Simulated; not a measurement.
## Co, pressure series

The reference is Co in the hcp (Mg type) structure (space group P6_3/mmc, No. 194; ferromagnetic).

```cif
data_Co2
_chemical_formula_sum 'Co2'
_space_group_name_H-M_alt 'P63/mmc'
_space_group_IT_number 194
_space_group_name_Hall '-P 6c 2c'
_cell_length_a 2.45727
_cell_length_b 2.45727
_cell_length_c 3.96861
_cell_angle_alpha 90.000
_cell_angle_beta 90.000
_cell_angle_gamma 120.000
loop_
_atom_site_label
_atom_site_type_symbol
_atom_site_symmetry_multiplicity
_atom_site_Wyckoff_symbol
_atom_site_fract_x
_atom_site_fract_y
_atom_site_fract_z
_atom_site_occupancy
Co1 Co 2 d 0.66667 0.33333 0.25000 1
```

Cell and atoms are relaxed at each pressure.

Computed with PBEsol, no spin-orbit coupling.

Notes on the quantities. enthalpy: H = E + PV relative to the base's energy.

```csv
change,enthalpy,largest site moment,shortest interatomic distance
base,–,1.64 μB,2.439 Å
pressure −2 GPa,-0.13 eV/atom,1.65 μB,2.446 Å
pressure −1 GPa,-0.06 eV/atom,1.65 μB,?
pressure 0.3 GPa,+0.02 eV/atom,1.64 μB,2.438 Å
pressure 0.7 GPa,+0.05 eV/atom,1.64 μB,2.437 Å
pressure 1.5 GPa,+0.10 eV/atom,1.64 μB,2.434 Å
pressure 3 GPa,+0.19 eV/atom,1.63 μB,2.430 Å
pressure 5 GPa,+0.32 eV/atom,1.62 μB,2.424 Å
pressure 7.5 GPa,+0.48 eV/atom,1.62 μB,2.416 Å
pressure 10 GPa,+0.64 eV/atom,1.61 μB,2.409 Å
```

Question: Complete the table.

Answer: 
- pressure −1 GPa, shortest interatomic distance: 2.443 Å

The magnetic state is the one reached from the starting moments; the real material's order can differ, and small cells can't hold many antiferromagnetic ones. Load acts through the strain it causes; cell and atoms are relaxed under it. No phonon test of stability was made. Competing high-pressure phases were not computed. The base started in P-3m1 and relaxed to P6_3/mmc at this level.
